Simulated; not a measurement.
Worked example: self-consistent single point of ZnCo (P1, 2 atoms in the cell) in the unnamed code.

Computed with LDA (PW92), PAW files made with PBE (plane waves; the unnamed code).

The change in words: lattice scaled by 0.98. Reference geometry:
```yaml
crystal:
  lattice:
    - [2.60722, 0.00000, 0.00000]
    - [-1.30361, 2.25792, 0.00000]
    - [0.00000, 0.00000, 4.17168]
  atoms:
    - { symbol: Zn, position: [0.65607, 0.32056, 0.99359] }
    - { symbol: Co, position: [0.01060, 0.01277, 0.50641], spin: 3.0 }
```
(The spins are starting values, not results.)

Reference input (self-consistent single point, DFT, LDA (PW92), plane waves, PAW files made with PBE): kpoints.mp_grid.grid = 9 9 5; hamiltonian.xc = lda; hamiltonian.pseudopotentials = {kind: paw} (the program's default PAW files); magnetization.spin_polarized = true; scf.occupations.method = fermi_dirac; scf.occupations.width = 0.1 eV. This run's input differs from it in these lines:

```diff
@@ -3,5 +3,5 @@
   lattice:
-    - [2.607220, 0.000000, 0.000000]
-    - [-1.303610, 2.257919, 0.000000]
-    - [0.000000, 0.000000, 4.171680]
+    - [2.555076, 0.000000, 0.000000]
+    - [-1.277538, 2.212761, 0.000000]
+    - [0.000000, 0.000000, 4.088246]
   atoms:
```

The program printed (abridged):

```
SCF iter   1: F=—  HF=-8308.928869 eV  |F-HF|=—  |Δ(HF+E_count)|=         —  Δρ=1.40e-1 (↑1.40e-1 ↓1.26e-1)  dr2=2.48e0  dr2_m=3.22e0  M=1.447 μB ∫|m|=1.543 μB  β_m=0.30  ethr=3.10e-3  ⟨swp⟩=5.6  Hψ=40947  notcnv=0
Mixer restart at iter 1: flushing history
all-band conjugate gradients solve this SCF's bands
preconditioner: auto → none
   [... lines left out ...]
SCF iter  13: F=—  HF=-8309.017553 eV  |F-HF|=—  |Δ(HF+E_count)|=   8.59e-9  Δρ=1.27e-5 (↑1.27e-5 ↓8.42e-6)  dr2=6.71e-8  dr2_m=1.69e-9  M=0.995 μB ∫|m|=1.136 μB  β_m=0.60  ethr=4.10e-10  ⟨swp⟩=2.0  Hψ=10893  notcnv=0  defer=89
SCF iter  14: F=-8309.017553 eV  HF=-8309.017553 eV  |F-HF|=2.39e-8  |Δ(HF+E_count)|=   1.18e-8  Δρ=7.52e-6 (↑4.73e-6 ↓7.52e-6)  dr2=2.71e-8  dr2_m=6.69e-10  M=0.995 μB ∫|m|=1.136 μB  ethr=2.31e-10  ⟨swp⟩=3.8  Hψ=31810  notcnv=0
SCF 1 converged in 14 iterations: F = -8309.017553 eV  dr2 = 2.71e-8
Magnetization: 0.9949 μB (14.9975 up, 14.0025 down)
Absolute magnetization: 1.1396 μB (∫|ρ↑−ρ↓|, with the PAW one-centre terms)
Spin contamination: 0.0229 ħ² per cell (⟨S²⟩ above its minimum at these occupations)
Per-site moments (μB) at R_I (Å): [(-0.01935724486136047, 1.011119648384716), (1.059507257904495, 1.011119648384716)]
Free energy (F): -8309.017553 eV
Internal energy: -8308.943407 eV  (E = F + TS)
E sigma→0 (E₀):  -8308.980480 eV
Entropy (-TS):   -0.074146 eV (-37.073 meV/atom)
Fermi energy:    15.640170 eV
--- Forces (eV/Å), atoms counted from 1 ---
  atom   1  Zn     0.04890855     0.10622169     0.44815342
  atom   2  Co    -0.04890827    -0.10622065    -0.44814226
--- Stress (GPa, compression-positive) ---
       -5.551999       0.340099       0.113633
        0.340099      -7.374679       0.239359
        0.113632       0.239360      -6.976808
  P = ⅓ Tr σ = -6.6345 GPa (-66.345 kbar)
  The stress holds the Pulay correction. Without it, at fixed plane waves, as pw.x and ABINIT print it: P = -6.7288 GPa
```

The run converged in 14 iterations. Against the reference run the free energy falls by 48.8 meV/atom, the pressure goes from -14.57 to -6.63 GPa, the largest force goes from 0.358 to 0.463 eV/Å and the size of the net moment goes from 0.56 to 0.50 μB/atom.

The starting cell comes from a database of computed structures (which also holds hypothetical and non-ambient phases and stackings), without a prior relaxation at this level. Its atoms were displaced at random from the sites of space group no. 187. For this run, on top of that: lattice scaled by 0.98. With one magnetic atom in the cell only a parallel order is possible. With a pressure of about -7 GPa the cell is away from its equilibrium volume at this level. The unnamed code's pressure includes its estimate of the finite-basis (Pulay) stress.

Keys are those of the unnamed code.
